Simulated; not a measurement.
## N interstitial (TaAs (I4_1md) host)

All values below come from PBE, PAW (plane waves to 420 eV). Set-up: 72-site cell; 4×4×3 shifted k-points; start: void with 3As nearest; no spin–orbit coupling; finite-size errors of tenths of an eV; the relaxation kept the symmetry of the starting site; relaxed from one start, so a lower configuration may exist; flagged in the runs: a host that isn't quite at rest in this cell.

Neighbours after relaxation, in Å: of the N atom: Ta 1.97, Ta 2.03, Ta 2.03.

Formation energies E_f are those of the neutral cell. Chemical conditions: As-rich (Δμ(N) = -1.23 eV, bounded by epsilon TaN; only phases computed here count, gases as isolated molecules at 0 K); Ta-rich (Δμ(N) = -2.74 eV, bounded by Ta2N (P-31m); only phases computed here count, gases as isolated molecules at 0 K). Reference phases: N: N2 molecule in a box.

The name describes the start; the neighbours show where the atoms ended.

```
charge         moment (μB)  largest move off a lattice site (Å)  E_f, As-rich (eV)  E_f, Ta-rich (eV)
------  ------------------  -----------------------------------  -----------------  -----------------
0       not spin-polarised                                 0.13               2.18               3.69
```

Flagged in the runs: a host that isn't quite at rest in this cell.
